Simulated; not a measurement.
Consider a (110) superlattice of 7 layers of MgSe and 7 of KF (both in the rock salt type), in-plane lattice that of BaO; the cell holds Mg7Se7K7F7.

Values marked by level come from PBE (plane waves to 420 eV, PAW); HSE06 (plane waves to 420 eV, PAW). Geometries and values that name no level are of the first. No spin–orbit coupling; PBE gaps are too small against experiment. Its k-point mesh 6×4×1, Fermi–Dirac width 0.01 eV. HSE06 ran on meshes of its own (4×3×1); its edges and gaps are taken over the mesh and over extra points off it, mostly where PBE has its edges.

Question: Predict its period and gap.

Answer: 
| Property | Value |
|---|---|
| period | 26.98 Å |
| in-plane lattice vector | 3.941 Å |
| strain of bulk MgSe held on this lattice, in plane and along the normal | +1.20 %, then -0.61 % |
| strain of bulk KF held on this lattice, in plane and along the normal | +2.84 %, then -1.93 % |
| PBE gap of the superlattice over the mesh and listed points off it | 1.66 eV |
| band offsets | not given, since the middle of a layer isn't like its bulk (the averaged potential bends, or planes rumple or pair) |
| HSE06 gap of the superlattice over the mesh and listed points off it | 2.59 eV |
